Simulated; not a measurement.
The parent structure is ZnTe in the zinc blende structure (space group F-43m, No. 216; a = 6.179 Å).

Perturbation: cell and atoms relaxed at a pressure of 1.8 GPa.

Levels (PAW): PBE (420 eV, without spin-orbit coupling); r2SCAN (500 eV, no spin-orbit coupling); HSE06 (420 eV, no spin-orbit coupling); PBE+SOC (420 eV, with spin-orbit coupling).

One geometry, relaxed with PBE, under each level:

Notes on the quantities. hole mass: degenerate bands, along [100].

The valence-band top lists the three highest levels at Γ (Kramers pairs under SOC), from the VBM.

```json
[
 {"level": "PBE", "band gap": "1.25 eV", "lowest conduction level above the VBM at special points": "Γ 1.25 eV; L 1.79 eV; X 2.27 eV; U 2.67 eV", "valence-band top at Γ": "0.00, 0.00, 0.00 eV", "electron mass": "0.086 mₑ (at Γ)", "hole mass": "0.086, 0.43, 0.43 mₑ (at Γ)", "pressure": "1.80 GPa"},
 {"level": "r2SCAN", "band gap": "1.82 eV", "lowest conduction level above the VBM at special points": "Γ 1.82 eV; L 2.21 eV; X 2.59 eV; U 3.00 eV", "valence-band top at Γ": "–", "electron mass": "0.11 mₑ (at Γ)", "hole mass": "0.11, 0.45, 0.45 mₑ (at Γ)", "pressure": "0.30 GPa"},
 {"level": "HSE06", "band gap": "2.27 eV", "lowest conduction level above the VBM at special points": "Γ 2.27 eV; L 2.69 eV; X 3.07 eV", "valence-band top at Γ": "–", "electron mass": "–", "hole mass": "–", "pressure": "–"},
 {"level": "PBE+SOC", "band gap": "0.97 eV", "lowest conduction level above the VBM at special points": "Γ 0.97 eV; L 1.51 eV; X 1.99 eV; U 2.37 eV", "valence-band top at Γ": "0.00, 0.00, -0.89 eV", "electron mass": "0.079 mₑ (at Γ)", "hole mass": "0.090, 0.39 mₑ (at Γ)", "pressure": "1.85 GPa"}
]
```

Single points use the geometry relaxed with PBE. Their cutoffs differ, which shifts pressures a little. The spin-orbit shifts are approximate. With Te present, leaving out spin-orbit coupling can change the band edges. Load acts through the strain it causes; cell and atoms are relaxed under it. Masses are band curvatures over ±0.01 Å⁻¹ around the edge. No phonon test of stability was made.
